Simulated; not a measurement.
Start of a relaxation of MoS2 on WS2 (WS2 trigonal-prismatic (1H); MoS2 trigonal-prismatic (1H); facing S atop S, which symmetry holds and which is mostly a maximum against sliding; layers strained to one cell):

```yaml
crystal:
  lattice:
    - [3.15936, 0.00000, 0.00000]
    - [-1.57968, 2.73608, 0.00000]
    - [0.00000, 0.00000, 27.36000]
  atoms:
    - { symbol: S, position: [0.66667, 0.33333, 0.32895] }
    - { symbol: W, position: [0.33333, 0.66667, 0.38633] }
    - { symbol: S, position: [0.66667, 0.33333, 0.44371] }
    - { symbol: S, position: [0.66667, 0.33333, 0.55702] }
    - { symbol: Mo, position: [0.33333, 0.66667, 0.61404] }
    - { symbol: S, position: [0.66667, 0.33333, 0.67105] }
```

The numbers are results of PBE (plane waves to 420 eV, PAW), not measurements. Scalar-relativistic, without spin–orbit coupling; the runs are not spin-polarised. Its k-point mesh 12×12×1, Fermi–Dirac width 0.01 eV. A dipole correction is on.

Without a dispersion term the force test is met over a range of spacings. Held fixed: the whole cell; free forces relaxed under 0.012 eV/Å.

**Question.** What does it relax into, and how much energy is released?

**Answer.** The energy falls by 0.191 eV, and the end has space group P3m1, which the start had and the run cannot lower; the largest move of an atom within the cell is 0.799 Å (S6).

```yaml
crystal:
  lattice:
    - [3.15936, 0.00000, 0.00000]
    - [-1.57968, 2.73608, 0.00000]
    - [0.00000, 0.00000, 27.36000]
  atoms:
    - { symbol: S, position: [0.66667, 0.33333, 0.29975] }
    - { symbol: W, position: [0.33333, 0.66667, 0.35754] }
    - { symbol: S, position: [0.66667, 0.33333, 0.41533] }
    - { symbol: S, position: [0.66667, 0.33333, 0.58540] }
    - { symbol: Mo, position: [0.33333, 0.66667, 0.64283] }
    - { symbol: S, position: [0.66667, 0.33333, 0.70025] }
```
